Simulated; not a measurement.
SiS₂ (Ibam, No. 72), treated with LDA (plane waves, PAW).

Run with plane-wave cutoff 520 eV, 8×8×8 k mesh, Fermi–Dirac smearing 0.01 eV, scalar-relativistic PAW data made under PBE.

Cell (relaxed at this level):

```
CELL_PARAMETERS angstrom
     -2.75333     2.87365     4.32541
      2.75333    -2.87365     4.32541
      2.75333     2.87365    -4.32541
ATOMIC_POSITIONS crystal
  Si 0.00000 0.75000 0.75000
  Si 0.00000 0.25000 0.25000
  S  0.66514 0.87252 0.79262
  S  0.07989 0.37252 0.70738
  S  0.92011 0.62748 0.29262
  S  0.33486 0.12748 0.20738
```

Problem. Predict the bulk modulus, band gap, smallest direct gap on the k points sampled and direct gap at Γ.

Solution. 
- bulk modulus: 11.8 GPa
- band gap: 2.46 eV (indirect)
- smallest direct gap on the k points sampled: 2.58 eV
- direct gap at Γ: 3.56 eV

Note: the volume lies 7 % below that of the published cell; the bulk modulus comes from volumes at which shape and atoms were relaxed.

Computed values are for the static lattice.

The program is a first-principles code.
